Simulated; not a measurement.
Band offsets of CdS less BeTe at a (001) junction, both in the zinc blende type (CdS held in this type, which need not be the stable form) on the lattice of BeTe, with Te as the shared anion at both interfaces (Cd–Te bonds across them), from a 6/6 superlattice relaxed at PBE. Every level ran on that geometry; hybrids on coarser meshes.

Levels used, each named beside its values: PBE (plane waves to 420 eV, PAW); HSE06 (plane waves to 420 eV, PAW). Geometries and values that name no level are of the first. No spin–orbit coupling; with elements this heavy it can move edges by tenths of an eV. Its k-point mesh 6×6×1, Fermi–Dirac width 0.01 eV. HSE06 ran on meshes of its own (5×5×4, 5×5×3, 4×4×1); its edges and gaps are taken over the mesh and over extra points off it, mostly where PBE has its edges.

| level | valence offset (eV) | conduction offset (eV) | alignment |
|---|---|---|---|
| PBE | -0.87 | -1.93 | type II |
| HSE06 edges, PBE line-up | ? | ? | ? |
| HSE06 | ? | ? | – |

Question: What belongs in the gaps?

Answer: 
- HSE06 edges, PBE line-up, valence offset (eV): -1.06
- HSE06 edges, PBE line-up, conduction offset (eV): -1.78
- HSE06 edges, PBE line-up, alignment: type II
- HSE06, valence offset (eV): -1.15
- HSE06, conduction offset (eV): -1.88

Against the last row, PBE's valence offset differs by +0.28 eV and its conduction offset by -0.05 eV (PBE less that row).
